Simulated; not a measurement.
**SiC at 1500 K**

System: SiC (zinc blende; 3C polytype), cell Si32C32, with the crystal as the starting point [in the run: it stayed crystalline; mean temperature 1482 K (target 1500 K); density 3.06 g/cm³, volume +5 % from the start crystal's; mean pressure -1.3 GPa against a target of 0].

Computed with PBE (plane waves, PAW).

```json
{
  "number_of_atoms": "64",
  "time_step": "1.0 fs; target pressure 0 GPa",
  "sampled_time": "2.2 ps (NVE); in preparation the cell's shape was held",
  "plane_wave_cutoff": "420 eV",
  "k-points": "Γ only",
  "Fermi-Dirac width": "0.129 eV",
  "spin": "not polarised; no spin-orbit coupling"
}
```

```json
{
 "mean_temperature": "1482 ± 1 K",
 "mean_pressure": "-1.28 ± 0.05 GPa",
 "volume_per_atom": "10.9 Å³",
 "density": "3.06 g/cm³",
 "first peak of g(C-C)": "3.13 Å, height 6.7",
 "first peak of g(C-Si)": "1.90 Å, height 7.8",
 "first minimum of g(C-Si)": "near 2.8 Å (within a stretch where g is nil)",
 "first peak of g(Si-Si)": "3.13 Å, height 6.9",
 "coordination of C (bonds up to C-Si 2.78 Å)": "4.00 (4-fold 100 %)",
 "coordination of Si (bonds up to C-Si 2.78 Å)": "4.00 (4-fold 100 %)",
 "Si-C-Si angle": "mean 109°, spread 6°, most frequent near 110°",
 "C-Si-C angle": "mean 109°, spread 6°, most frequent near 110°",
 "state": "no diffusion is seen within 2.2 ps, and the crystal keeps its order",
 "mean vibrational (phonon) frequency": "17.2 THz",
 "list of vibrational (phonon) peaks (above a quarter of the tallest; of peaks within two resolution widths the taller alone)": "7.9, 11.1, 13.5, 20.9, 23.7 THz (resolution 0.9 THz)",
 "Kohn-Sham gap at the supercell's Γ point, along the run": "mean 0.81 eV, spread 0.09, from 0.54 to 1.07 eV"
}
```

Preparation at the same level, by Langevin dynamics: warm 0.04 ps from 3000 K down to 1500 K; settle 0.52 ps at 1500 K, volume free; hold 0.09 ps at 1500 K. The cell wasn't fully relaxed to the target pressure: the run's mean is -1.3 GPa. A crystal that survives a few picoseconds in a small periodic cell needn't be the stable phase at this temperature. On the run's last frame a denser k-mesh moved the forces by 0.059 eV/Å rms, the static pressure by -0.09 GPa and the free energy by -61 meV/atom, which is about how far such values are converged. Warnings of the run: stress scf threshold loose, symmetry auto disabled.

Averages come from a short run of a small periodic cell.
